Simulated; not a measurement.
Several settings converged on HfB2 (P6mm, 3 atoms in the cell)

```xyz
3
Lattice="1.5747 -2.7275 0.0000 1.5747 2.7275 0.0000 0.0000 0.0000 3.4904" Properties=species:S:1:pos:R:3 pbc="T T T"
Hf     0.0000     0.0000     0.0500
B      1.5747     0.9092     1.7452
B      1.5747    -0.9092     1.7452
```

Base method: PBE (plane waves, PAW).

Base settings: basis.ecutwfc = 420 eV; kpoints.mp_grid.grid = 12 12 10; hamiltonian.xc = pbe; hamiltonian.pseudopotentials = {kind: paw} (the program's default PAW files); scf.occupations.method = gaussian; scf.occupations.width = 0.1 eV.

The count of work is k-points × plane waves × bands × iterations; it is no time. 

**The width of Fermi-Dirac smearing**

In this ladder: kpoints.mp_grid.grid = 20 20 16; scf.occupations.method = fermi_dirac.

Narrow widths need finer meshes than wide ones, so the last steps can hold mesh noise.

Only quantities that move along the ladder and can be compared are tabulated; pressure and forces are left out, as mesh noise rules them at narrow widths.

```tsv
scf.occupations.width	free energy less the last step's (meV/atom)	energy extrapolated to zero width less the last step's (meV/atom)
1 eV	-319.65	99.49
0.5 eV	-51.79	14.27
0.3 eV	-14.67	2.39
0.2 eV	-5.72	0.50
0.1 eV	-1.07	0.05
0.05 eV	0.00	0.00
```

Widest scf.occupations.width that holds the energy extrapolated to zero width within 2 meV/atom of the last step, with all finer ones: 0.2 eV; the step before is off by 2.4 meV/atom.

Widest scf.occupations.width that holds the free energy within 5 meV/atom of the last step, with all finer ones: 0.1 eV; the step before is off by 5.7 meV/atom.

The extrapolation to zero width removes most of the smearing's effect on the energy.

**The width of Methfessel-Paxton smearing**

In this ladder: kpoints.mp_grid.grid = 20 20 16; scf.occupations.method = methfessel_paxton.

Narrow widths need finer meshes than wide ones, so the last steps can hold mesh noise.

Only quantities that move along the ladder and can be compared are tabulated; pressure and forces are left out, as mesh noise rules them at narrow widths.

| scf.occupations.width | free energy less the last step's (meV/atom) |
|---|---|
| 1 eV | 5.54 |
| 0.5 eV | 0.41 |
| 0.3 eV | 0.11 |
| 0.2 eV | 0.03 |
| 0.1 eV | -0.01 |
| 0.05 eV | 0.00 |

Widest scf.occupations.width that holds the free energy within 5 meV/atom of the last step, with all finer ones: 0.5 eV; the step before is off by 5.5 meV/atom.

**The mesh under tetrahedron occupations**

In this ladder: scf.occupations.method = tetrahedron; scf.occupations.width = default.

Only quantities that move along the ladder and can be compared are tabulated.

```tsv
kpoints.mp_grid.grid	free energy less the last step's (meV/atom)	pressure (GPa)	largest difference of a force vector from the last step's (eV/Å)	count of work / last
5 5 4	7.27	-0.39	0.003	0.016
6 6 5	10.65	-0.51	0.054	0.022
8 8 6	-0.25	-0.64	0.002	0.042
9 9 8	3.84	-0.56	0.001	0.062
12 12 9	-0.56	-0.63	0.001	0.099
15 15 11	-0.13	-0.62	0.000	0.17
18 18 14	-0.17	-0.61	0.002	0.31
22 22 18	-0.01	-0.61	0.001	0.54
28 28 22	0.00	-0.61	0.000	1.0
```

Coarsest kpoints.mp_grid.grid that holds the pressure within 0.2 GPa of the last step, with all finer ones: 6 6 5, at 0.022 of the last step's count of work; the step before is off by 0.22 GPa.

Coarsest kpoints.mp_grid.grid that holds the free energy within 1 meV/atom of the last step, with all finer ones: 12 12 9, at 0.099 of the last step's count of work; the step before is off by 3.8 meV/atom.

Coarsest kpoints.mp_grid.grid that holds the forces within 0.02 eV/Å of the last step, with all finer ones: 8 8 6, at 0.042 of the last step's count of work; the step before is off by 0.054 eV/Å.

On the base run: the starting cell has typed, rounded lattice constants, without a prior relaxation at this level. Its lattice was rescaled by up to half a per cent. One atom was moved a little off its site on purpose. The program's pressure includes its estimate of the finite-basis (Pulay) stress.

Left out of this page: 4 runs of the series outside the window shown, repeating another row's setting, or not comparable.

Keys are those of the program.
